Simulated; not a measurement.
System: zinc-blende KF (model structure). Method: PBE (plane waves, PAW).

Numerical settings: plane-wave cutoff 500 eV, 10×10×10 k mesh, gaussian smearing 0.02 eV, scalar-relativistic PAW data made under PBE.

Cell (relaxed at this level):

```xyz
2
Lattice="0.0000 2.9756 2.9756 2.9756 0.0000 2.9756 2.9756 2.9756 0.0000" Properties=species:S:1:pos:R:3 pbc="T T T"
K      0.0000     0.0000     0.0000
F      1.4878     1.4878     1.4878
```

Question: Predict the band gap.

Answer: 
- band gap = 5.06 eV (on the SCF k mesh)

Note: the relaxation could raise the start's symmetry but not lower it, so the cell can be a saddle point.

A model structure was made by putting elements into a prototype or built by hand; it is no filed structure, need not be a known phase, and can be a saddle point held by its symmetry.
